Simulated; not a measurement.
A structure of MoSe2 on GaSe (MoSe2 trigonal-prismatic (1H); layers strained to one cell) off equilibrium:

```yaml
crystal:
  lattice:
    - [6.53141, 0.00000, 0.00000]
    - [-3.26571, 5.65637, 0.00000]
    - [0.00000, 0.00000, 29.34000]
  atoms:
    - { symbol: Se, position: [0.33333, 0.00000, 0.30675] }
    - { symbol: Se, position: [0.66667, 0.66667, 0.30675] }
    - { symbol: Se, position: [0.00000, 0.33333, 0.30675] }
    - { symbol: Ga, position: [0.33333, 0.33333, 0.34663] }
    - { symbol: Ga, position: [0.66667, 0.00000, 0.34663] }
    - { symbol: Ga, position: [0.00000, 0.66667, 0.34663] }
    - { symbol: Ga, position: [0.33333, 0.33333, 0.43047] }
    - { symbol: Ga, position: [0.66667, 0.00000, 0.43047] }
    - { symbol: Ga, position: [0.00000, 0.66667, 0.43047] }
    - { symbol: Se, position: [0.33333, 0.00000, 0.47035] }
    - { symbol: Se, position: [0.66667, 0.66667, 0.47035] }
    - { symbol: Se, position: [0.00000, 0.33333, 0.47035] }
    - { symbol: Se, position: [0.66667, 0.83333, 0.57941] }
    - { symbol: Se, position: [0.66667, 0.33333, 0.57941] }
    - { symbol: Se, position: [0.16667, 0.83333, 0.57941] }
    - { symbol: Se, position: [0.16667, 0.33333, 0.57941] }
    - { symbol: Mo, position: [0.83333, 0.66667, 0.63633] }
    - { symbol: Mo, position: [0.83333, 0.16667, 0.63633] }
    - { symbol: Mo, position: [0.33333, 0.66667, 0.63633] }
    - { symbol: Mo, position: [0.33333, 0.16667, 0.63633] }
    - { symbol: Se, position: [0.66667, 0.83333, 0.69325] }
    - { symbol: Se, position: [0.66667, 0.33333, 0.69325] }
    - { symbol: Se, position: [0.16667, 0.83333, 0.69325] }
    - { symbol: Se, position: [0.16667, 0.33333, 0.69325] }
```

The numbers are results of PBE+D3(BJ) (plane waves to 420 eV, PAW), not measurements. Spin–orbit coupling is left out; the runs are not spin-polarised. Its k-point mesh 6×6×1, Fermi–Dirac width 0.01 eV. A dipole correction is on.

Problem. What forces act on the atoms (eV/Å, in the order given)?

Solution. 
```json
[
 {"atom": "Se1", "Fx": "0.002", "Fy": "0.005", "Fz": "-0.078"},
 {"atom": "Se2", "Fx": "0.004", "Fy": "-0.004", "Fz": "-0.078"},
 {"atom": "Se3", "Fx": "-0.005", "Fy": "-0.001", "Fz": "-0.078"},
 {"atom": "Ga4", "Fx": "-0.007", "Fy": "0.001", "Fz": "0.171"},
 {"atom": "Ga5", "Fx": "0.003", "Fy": "-0.007", "Fz": "0.171"},
 {"atom": "Ga6", "Fx": "0.004", "Fy": "0.006", "Fz": "0.171"},
 {"atom": "Ga7", "Fx": "0.025", "Fy": "-0.001", "Fz": "-0.186"},
 {"atom": "Ga8", "Fx": "-0.012", "Fy": "0.022", "Fz": "-0.186"},
 {"atom": "Ga9", "Fx": "-0.013", "Fy": "-0.021", "Fz": "-0.186"},
 {"atom": "Se10", "Fx": "0.042", "Fy": "0.081", "Fz": "-0.031"},
 {"atom": "Se11", "Fx": "0.049", "Fy": "-0.077", "Fz": "-0.031"},
 {"atom": "Se12", "Fx": "-0.091", "Fy": "-0.004", "Fz": "-0.031"},
 {"atom": "Se13", "Fx": "-0.043", "Fy": "0.108", "Fz": "-0.026"},
 {"atom": "Se14", "Fx": "0.000", "Fy": "0.000", "Fz": "-0.223"},
 {"atom": "Se15", "Fx": "-0.072", "Fy": "-0.091", "Fz": "-0.026"},
 {"atom": "Se16", "Fx": "0.115", "Fy": "-0.016", "Fz": "-0.026"},
 {"atom": "Mo17", "Fx": "-0.025", "Fy": "-0.001", "Fz": "-0.010"},
 {"atom": "Mo18", "Fx": "0.012", "Fy": "0.022", "Fz": "-0.010"},
 {"atom": "Mo19", "Fx": "0.000", "Fy": "0.000", "Fz": "-0.007"},
 {"atom": "Mo20", "Fx": "0.013", "Fy": "-0.021", "Fz": "-0.010"},
 {"atom": "Se21", "Fx": "-0.003", "Fy": "0.002", "Fz": "0.178"},
 {"atom": "Se22", "Fx": "0.000", "Fy": "0.000", "Fz": "0.174"},
 {"atom": "Se23", "Fx": "0.000", "Fy": "-0.004", "Fz": "0.178"},
 {"atom": "Se24", "Fx": "0.004", "Fy": "0.002", "Fz": "0.178"}
]
```
